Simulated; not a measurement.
## Response to strain in CsPbBr3

Take CsPbBr$_{3}$ in the cubic perovskite structure (space group Pm-3m, No. 221) as the base.

```xyz
5
Lattice="5.7702 0.0000 0.0000 0.0000 5.7702 0.0000 0.0000 0.0000 5.7702" Properties=species:S:1:pos:R:3 pbc="T T T"
Cs     0.0000     0.0000     0.0000
Pb     2.8851     2.8851     2.8851
Br     2.8851     0.0000     2.8851
Br     0.0000     2.8851     2.8851
Br     2.8851     2.8851     0.0000
```

Cartesian axes are those of the cell as printed.

Strains are applied to the cell and any free atomic positions relax; under biaxial strain the out-of-plane vector relaxes too.

Level of theory: LDA/PAW, no spin-orbit coupling.

Notes on the quantities. pressure: mean of the normal stresses, compression positive; energy relative to the base: free energy F.

```tsv
variant	electron mass	pressure	energy relative to the base
base	–	0.00 GPa	0 meV/atom
biaxial strain +0.50 %, plane normal [111], relaxed out of plane	0.11 mₑ out of plane, 0.23 mₑ in plane (at R)	-0.06 GPa	+0.1 meV/atom
biaxial strain +1.00 %, plane normal [111], relaxed out of plane	0.11 mₑ out of plane, 0.23 mₑ in plane (at R)	-0.12 GPa	+0.4 meV/atom
biaxial strain +1.50 %, plane normal [111], relaxed out of plane	0.11 mₑ out of plane, 0.23 mₑ in plane (at R)	-0.18 GPa	+1.0 meV/atom
biaxial strain +2.00 %, plane normal [111], relaxed out of plane	0.12 mₑ out of plane, 0.23 mₑ in plane (at R)	-0.25 GPa	+1.8 meV/atom
biaxial strain +2.50 %, plane normal [111], relaxed out of plane	0.12 mₑ out of plane, 0.23 mₑ in plane (at R)	-0.32 GPa	+2.8 meV/atom
```

With Pb present, leaving out spin-orbit coupling can change the band edges. The levels and masses belong to the bands next to the band gap. Masses are band curvatures over ±0.01 Å⁻¹ around the edge. Whether these cells are dynamically stable was not tested. Many cubic perovskites are stable only at high temperature; tilts and polar distortions were not tested. This is not the structure that CsPbBr3 has at room temperature and ambient pressure.
